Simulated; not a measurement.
A structure of (SiC)4/(AlN)4 wurtzite (10-10) superlattice on AlN +2.0% (SiC held in this type, which need not be the stable form) off equilibrium:

```xyz
32
Lattice="3.1928 0.0000 0.0000 0.0000 5.1185 0.0000 0.0000 0.0000 21.2350" Properties=species:S:1:pos:R:3 pbc="T T T"
Si     0.0000     0.0000     0.0000
C      0.0000     1.9246     0.0000
Si     1.5964     2.5593     0.8786
C      1.5964     4.4838     0.8786
Si     1.5964     0.0000     2.6358
C      1.5964     1.9246     2.6358
Si     0.0000     2.5593     3.5144
C      0.0000     4.4838     3.5144
Si     0.0000     0.0000     5.2717
C      0.0000     1.9246     5.2717
Si     1.5964     2.5593     6.1502
C      1.5964     4.4838     6.1502
Si     1.5964     0.0000     7.9075
C      1.5964     1.9246     7.9075
Si     0.0000     2.5593     8.7861
C      0.0000     4.4838     8.7861
Al     0.0000     0.0000    10.5557
N      0.0000     1.9246    10.5557
Al     1.5964     2.5593    11.4466
N      1.5964     4.4838    11.4466
Al     1.5964     0.0000    13.2286
N      1.5964     1.9246    13.2286
Al     0.0000     2.5593    14.1196
N      0.0000     4.4838    14.1196
Al     0.0000     0.0000    15.9015
N      0.0000     1.9246    15.9015
Al     1.5964     2.5593    16.7925
N      1.5964     4.4838    16.7925
Al     1.5964     0.0000    18.5744
N      1.5964     1.9246    18.5744
Al     0.0000     2.5593    19.4654
N      0.0000     4.4838    19.4654
```

All values below come from PBE (plane waves to 420 eV, PAW). Spin–orbit coupling is left out. Its k-point mesh 8×5×1, Fermi–Dirac width 0.01 eV.

Problem. What forces act on the atoms (eV/Å, in the order given), and what is the pressure?

Solution. 
```tsv
atom	Fx	Fy	Fz
Si1	0.000	0.355	-0.293
C2	0.000	-0.745	1.728
Si3	0.000	-0.465	-0.610
C4	0.000	-0.202	-1.028
Si5	0.000	0.242	0.456
C6	0.000	0.019	0.626
Si7	0.000	-0.022	-0.391
C8	0.000	-0.054	-0.576
Si9	0.000	-0.022	0.391
C10	0.000	-0.054	0.576
Si11	0.000	0.242	-0.456
C12	0.000	0.019	-0.626
Si13	0.000	-0.465	0.610
C14	0.000	-0.202	1.028
Si15	0.000	0.355	0.293
C16	0.000	-0.745	-1.728
Al17	0.000	-0.176	1.186
N18	0.000	0.690	-0.726
Al19	0.000	0.289	-0.119
N20	0.000	0.179	0.238
Al21	0.000	-0.280	0.150
N22	0.000	0.115	0.139
Al23	0.000	-0.095	-0.196
N24	0.000	0.150	-0.189
Al25	0.000	-0.095	0.196
N26	0.000	0.150	0.189
Al27	0.000	-0.280	-0.150
N28	0.000	0.115	-0.139
Al29	0.000	0.289	0.119
N30	0.000	0.179	-0.238
Al31	0.000	-0.176	-1.186
N32	0.000	0.690	0.726
```

Pressure: -4.46 GPa.
